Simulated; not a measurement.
Start of a relaxation of (GaSb)7/(AgI)7 zinc blende (110) superlattice on GaSb (AgI held in this type, which need not be the stable form) (the substrate's cell is 0.3 % off cubic on its mesh, so the two in-plane strains differ):

```yaml
crystal:
  lattice:
    - [4.39963, 0.00000, 0.00000]
    - [0.00000, 6.20110, 0.00000]
    - [0.00000, 0.00000, 32.56505]
  atoms:
    - { symbol: Ga, position: [0.00000, 0.00000, 0.00000] }
    - { symbol: Sb, position: [0.50000, 0.25000, 0.00000] }
    - { symbol: Ga, position: [0.50000, 0.50000, 0.06755] }
    - { symbol: Sb, position: [0.00000, 0.75000, 0.06755] }
    - { symbol: Ga, position: [0.00000, 0.00000, 0.13510] }
    - { symbol: Sb, position: [0.50000, 0.25000, 0.13510] }
    - { symbol: Ga, position: [0.50000, 0.50000, 0.20265] }
    - { symbol: Sb, position: [0.00000, 0.75000, 0.20265] }
    - { symbol: Ga, position: [0.00000, 0.00000, 0.27021] }
    - { symbol: Sb, position: [0.50000, 0.25000, 0.27021] }
    - { symbol: Ga, position: [0.50000, 0.50000, 0.33776] }
    - { symbol: Sb, position: [0.00000, 0.75000, 0.33776] }
    - { symbol: Ga, position: [0.00000, 0.00000, 0.40531] }
    - { symbol: Sb, position: [0.50000, 0.25000, 0.40531] }
    - { symbol: Ag, position: [0.50000, 0.50000, 0.47674] }
    - { symbol: I, position: [0.00000, 0.75000, 0.47674] }
    - { symbol: Ag, position: [0.00000, 0.00000, 0.55204] }
    - { symbol: I, position: [0.50000, 0.25000, 0.55204] }
    - { symbol: Ag, position: [0.50000, 0.50000, 0.62735] }
    - { symbol: I, position: [0.00000, 0.75000, 0.62735] }
    - { symbol: Ag, position: [0.00000, 0.00000, 0.70265] }
    - { symbol: I, position: [0.50000, 0.25000, 0.70265] }
    - { symbol: Ag, position: [0.50000, 0.50000, 0.77796] }
    - { symbol: I, position: [0.00000, 0.75000, 0.77796] }
    - { symbol: Ag, position: [0.00000, 0.00000, 0.85327] }
    - { symbol: I, position: [0.50000, 0.25000, 0.85327] }
    - { symbol: Ag, position: [0.50000, 0.50000, 0.92857] }
    - { symbol: I, position: [0.00000, 0.75000, 0.92857] }
```

All values below come from PBE (plane waves to 420 eV, PAW). Spin–orbit coupling is left out. Its k-point mesh 7×5×1, Fermi–Dirac width 0.01 eV.

Held fixed: cell quantities a, b, angles; free forces relaxed under 0.02 eV/Å.

### Question
What does it relax into, and how much energy is released?

### Answer
The energy falls by 0.946 eV, and the end has space group Pmm2, which the start had and the run cannot lower.

```yaml
crystal:
  lattice:
    - [4.39963, 0.00000, 0.00000]
    - [0.00000, 6.20110, 0.00000]
    - [0.00000, 0.00000, 33.04736]
  atoms:
    - { symbol: Ga, position: [0.00000, 0.99762, 0.00933] }
    - { symbol: Sb, position: [0.50000, 0.23326, 0.00072] }
    - { symbol: Ga, position: [0.50000, 0.46081, 0.06921] }
    - { symbol: Sb, position: [0.00000, 0.71044, 0.06984] }
    - { symbol: Ga, position: [0.00000, 0.96564, 0.13611] }
    - { symbol: Sb, position: [0.50000, 0.21523, 0.13620] }
    - { symbol: Ga, position: [0.50000, 0.46497, 0.20265] }
    - { symbol: Sb, position: [0.00000, 0.71463, 0.20265] }
    - { symbol: Ga, position: [0.00000, 0.96564, 0.26920] }
    - { symbol: Sb, position: [0.50000, 0.21523, 0.26910] }
    - { symbol: Ga, position: [0.50000, 0.46081, 0.33610] }
    - { symbol: Sb, position: [0.00000, 0.71044, 0.33546] }
    - { symbol: Ga, position: [0.00000, 0.99762, 0.39597] }
    - { symbol: Sb, position: [0.50000, 0.23326, 0.40459] }
    - { symbol: Ag, position: [0.50000, 0.48477, 0.47056] }
    - { symbol: I, position: [0.00000, 0.78860, 0.47422] }
    - { symbol: Ag, position: [0.00000, 0.01819, 0.54924] }
    - { symbol: I, position: [0.50000, 0.30676, 0.55105] }
    - { symbol: Ag, position: [0.50000, 0.51608, 0.62726] }
    - { symbol: I, position: [0.00000, 0.80626, 0.62593] }
    - { symbol: Ag, position: [0.00000, 0.01099, 0.70265] }
    - { symbol: I, position: [0.50000, 0.30212, 0.70265] }
    - { symbol: Ag, position: [0.50000, 0.51608, 0.77805] }
    - { symbol: I, position: [0.00000, 0.80626, 0.77938] }
    - { symbol: Ag, position: [0.00000, 0.01819, 0.85607] }
    - { symbol: I, position: [0.50000, 0.30676, 0.85426] }
    - { symbol: Ag, position: [0.50000, 0.48477, 0.93475] }
    - { symbol: I, position: [0.00000, 0.78860, 0.93109] }
```
